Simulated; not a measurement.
Model: beta-cristobalite SiO2(100) with geminal silanols, 2x2 cell, lowest Si atoms H-capped and held; cell 10.3 x 10.3 Å; in-plane lattice constant set by hand; about 5 Å thick over the host's atoms, 20 atoms held. Computed with PBE-D3(BJ) (plane waves to 420 eV, PAW). Sampling: 1x1x1 k points. The slab states were run without spin polarisation. Results hold for this slab, coverage and mesh. All energies are electronic energies at 0 K, without vibrations. Each state was relaxed from one prepared geometry.

End state of this step: H2O attacks the fragment of GeH4 (twice exchanged) and H2 forms. Atoms near the product:

| atom | x (Å) | y (Å) | z (Å) |
|---|---|---|---|
| Si(0) | 0.265 | 10.588 | 5.749 |
| Si(1) | 0.227 | 5.434 | 5.729 |
| O(12) | -0.267 | 9.310 | 4.876 |
| O(36) | 1.709 | 10.198 | 6.445 |
| H(37) | 1.831 | 9.271 | 6.752 |
| O(38) | -0.836 | 10.943 | 6.893 |
| H(39) | -1.783 | 10.795 | 6.673 |
| O(42) | -0.875 | 5.851 | 6.857 |
| H(43) | -1.826 | 5.684 | 6.670 |
| H(47) | -3.645 | 9.696 | 7.269 |
| Ge(a0) | 2.672 | 5.900 | 7.544 |
| H(a2) | 2.740 | 5.262 | 8.930 |
| H(a4) | -0.559 | 8.552 | 8.624 |
| O(c0) | 2.122 | 7.616 | 7.618 |
| H(c1) | -0.729 | 7.873 | 8.335 |
| H(c2) | 1.283 | 7.661 | 8.114 |

Problem. What energy does it take to move H2 into the gas, one a cell, with the surface relaxed behind it, and what are its closest contacts before it leaves?

Solution. 0.12 eV. Its closest contacts to the rest of the cell: H(c1)...H(c2) 2.04 Å, H(a4)...H(c2) 2.11 Å, H(c1)...O(42) 2.51 Å.

The cristobalite slab is an idealised model of a hydroxylated silica surface, not a relaxed bulk phase.
